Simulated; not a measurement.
A 96-atom cell of Sb on the Si site in 2H silicon carbide, charge +1, off equilibrium (a step of a relaxation). Method: PBE, PAW (plane waves to 420 eV). 2×2×2 shifted k-points, no spin polarisation. The relaxation began from host sites, with small random moves. Other starts of this defect can end lower.

```
96
Lattice="9.277 0.000 0.000 0.000 10.712 0.000 0.000 0.000 10.148" Properties=species:S:1:pos:R:3 pbc="T T T"
Sb    -0.050     1.771    -0.030
Si     0.020     3.625     2.554
Si     1.528     0.839     2.557
Si     1.498     4.492     0.023
C      0.038     1.767     1.950
C      0.005     3.566     4.438
C      1.554     0.897     4.446
C      1.570     4.412     1.887
Si    -0.007     1.783     5.079
Si    -0.052     3.557     7.637
Si     1.557     0.927     7.564
Si     1.548     4.469     5.068
C     -0.029     1.812     7.027
C      0.033     3.564     9.568
C      1.600     0.888     9.543
C      1.551     4.460     6.988
Si    -0.006     7.147    -0.001
Si    -0.006     8.922     2.542
Si     1.547     6.257     2.537
Si     1.534     9.802    -0.056
C      0.000     7.138     1.916
C     -0.009     8.927     4.446
C      1.554     6.251     4.447
C      1.564     9.875     1.896
Si    -0.004     7.133     5.072
Si     0.002     8.918     7.612
Si     1.539     6.252     7.615
Si     1.540     9.813     5.073
C      0.000     7.150     6.980
C     -0.042     8.967     9.507
C      1.546     6.244     9.526
C      1.554     9.816     6.980
Si     3.058     1.820     0.036
Si     3.092     3.563     2.533
Si     4.644     0.898     2.542
Si     4.632     4.469    -0.002
C      3.138     1.812     1.936
C      3.089     3.578     4.447
C      4.631     0.890     4.449
C      4.640     4.457     1.914
Si     3.086     1.784     5.068
Si     3.084     3.575     7.610
Si     4.647     0.893     7.608
Si     4.633     4.464     5.067
C      3.098     1.792     6.984
C      3.124     3.585     9.567
C      4.636     0.901     9.517
C      4.640     4.455     6.984
Si     3.090     7.132     0.000
Si     3.094     8.935     2.536
Si     4.632     6.243     2.539
Si     4.640     9.828     0.002
C      3.084     7.146     1.908
C      3.095     8.923     4.436
C      4.637     6.256     4.449
C      4.631     9.818     1.902
Si     3.087     7.148     5.073
Si     3.091     8.917     7.612
Si     4.645     6.244     7.616
Si     4.632     9.817     5.081
C      3.092     7.144     6.973
C      3.088     8.931     9.524
C      4.635     6.253     9.511
C      4.639     9.828     6.980
Si     6.200     1.806     0.055
Si     6.186     3.564     2.543
Si     7.707     0.838     2.529
Si     7.687     4.422    -0.003
C      6.237     1.810     1.923
C      6.192     3.575     4.447
C      7.737     0.889     4.450
C      7.732     4.520     1.927
Si     6.189     1.778     5.075
Si     6.192     3.567     7.607
Si     7.784     0.918     7.621
Si     7.726     4.465     5.067
C      6.189     1.788     6.974
C      6.144     3.614     9.515
C      7.760     0.944     9.514
C      7.734     4.471     6.983
Si     6.181     7.148    -0.004
Si     6.177     8.928     2.542
Si     7.732     6.250     2.529
Si     7.692     9.864    -0.010
C      6.189     7.134     1.910
C      6.186     8.934     4.449
C      7.730     6.254     4.437
C      7.748     9.851     1.859
Si     6.191     7.138     5.069
Si     6.180     8.926     7.604
Si     7.726     6.250     7.619
Si     7.733     9.818     5.066
C      6.178     7.140     6.974
C      6.178     8.921     9.522
C      7.739     6.250     9.518
C      7.734     9.815     6.974
```

Which atoms (counted from 1) feel the largest forces, and how much energy is released by the end of this relaxation?


```json
[
 {"atom": "C79", "Fx": "-7.83", "Fy": "-4.36", "Fz": "-2.86", "size (eV/Å)": "9.41"},
 {"atom": "Sb1", "Fx": "5.48", "Fy": "0.47", "Fz": "3.81", "size (eV/Å)": "6.69"},
 {"atom": "C14", "Fx": "-1.30", "Fy": "5.04", "Fz": "-2.58", "size (eV/Å)": "5.81"},
 {"atom": "C15", "Fx": "1.80", "Fy": "-1.51", "Fz": "-2.27", "size (eV/Å)": "3.27"},
 {"atom": "C5", "Fx": "-1.09", "Fy": "0.51", "Fz": "2.81", "size (eV/Å)": "3.06"},
 {"atom": "Si75", "Fx": "-2.15", "Fy": "-1.14", "Fz": "-1.07", "size (eV/Å)": "2.66"}
]
```
Relaxation lowers the energy by 3.22 eV.
